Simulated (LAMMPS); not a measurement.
Consider CuAu, 4312 atoms, at 1080 K and 0 GPa, started as the L1_0 crystal in molecular dynamics. In the run it turned into the B2 (CsCl-type) structure, to which the spectrum below belongs.

Method: classical MD, pair style eam, the elements' _u3.eam files (universal-3 set of Foiles, Baskes and Daw) (LAMMPS).

| frequency (THz) | spectral density (1/THz), total | spectral density (1/THz), Au | spectral density (1/THz), Cu |
|---|---|---|---|
| 0.04550 | 0.0067 | 0.0049 | 0.0018 |
| 0.2275 | 0.0144 | 0.0105 | 0.0039 |
| 0.4095 | 0.0312 | 0.0227 | 0.0084 |
| 0.5915 | 0.0571 | 0.0416 | 0.0154 |
| 0.7735 | 0.0944 | 0.0692 | 0.0252 |
| 0.9555 | 0.1418 | 0.1048 | 0.0370 |
| 1.138 | 0.1914 | 0.1438 | 0.0476 |
| 1.320 | 0.2362 | 0.1815 | 0.0547 |
| 1.502 | 0.2731 | 0.2153 | 0.0578 |
| 1.683 | 0.2960 | 0.2389 | 0.0572 |
| 1.865 | 0.2972 | 0.2437 | 0.0535 |
| 2.046 | 0.2760 | 0.2275 | 0.0485 |
| 2.228 | 0.2390 | 0.1950 | 0.0440 |
| 2.410 | 0.1944 | 0.1532 | 0.0412 |
| 2.593 | 0.1515 | 0.1105 | 0.0410 |
| 2.774 | 0.1202 | 0.0757 | 0.0444 |
| 2.957 | 0.1055 | 0.0530 | 0.0525 |
| 3.139 | 0.1062 | 0.0403 | 0.0659 |
| 3.321 | 0.1209 | 0.0338 | 0.0871 |
| 3.502 | 0.1521 | 0.0317 | 0.1204 |
| 3.684 | 0.1991 | 0.0334 | 0.1658 |
| 3.867 | 0.2509 | 0.0383 | 0.2126 |
| 4.049 | 0.2902 | 0.0447 | 0.2455 |
| 4.230 | 0.3026 | 0.0486 | 0.2540 |
| 4.412 | 0.2815 | 0.0465 | 0.2350 |
| 4.595 | 0.2329 | 0.0389 | 0.1940 |
| 4.777 | 0.1749 | 0.0293 | 0.1455 |
| 4.958 | 0.1253 | 0.0210 | 0.1044 |
| 5.139 | 0.0918 | 0.0151 | 0.0767 |
| 5.322 | 0.0720 | 0.0117 | 0.0603 |
| 5.504 | 0.0599 | 0.0096 | 0.0503 |
| 5.685 | 0.0505 | 0.0080 | 0.0425 |
| 5.867 | 0.0421 | 0.0066 | 0.0355 |
| 6.050 | 0.0354 | 0.0056 | 0.0298 |
| 6.232 | 0.0302 | 0.0047 | 0.0254 |
| 6.413 | 0.0255 | 0.0040 | 0.0215 |
| 6.595 | 0.0213 | 0.0034 | 0.0179 |
| 6.777 | 0.0176 | 0.0027 | 0.0148 |
| 6.960 | 0.0143 | 0.0023 | 0.0121 |
| 7.142 | 0.0116 | 0.0019 | 0.0097 |
| 7.323 | 0.0095 | 0.0016 | 0.0079 |
| 7.505 | 0.0079 | 0.0013 | 0.0065 |
| 7.688 | 0.0066 | 0.0012 | 0.0054 |
| 7.870 | 0.0055 | 0.0011 | 0.0044 |
| 8.052 | 0.0046 | 0.0010 | 0.0036 |
| 8.233 | 0.0040 | 0.0009 | 0.0031 |
| 8.415 | 0.0034 | 0.0008 | 0.0027 |
| 8.596 | 0.0030 | 0.0007 | 0.0023 |
| 8.779 | 0.0026 | 0.0006 | 0.0020 |
| 8.960 | 0.0022 | 0.0005 | 0.0016 |

Main features:
- state found: crystal, B2 and no longer L1_0; no diffusion seen in 30 ps
- mean frequency of the velocity spectrum: 3.1 THz

Caution: the change to B2 is this potential's result; in nature CuAu at this temperature is a disordered fcc solid solution. Caution: a run this short can hold a crystal over, or a liquid under, the potential's melting point.
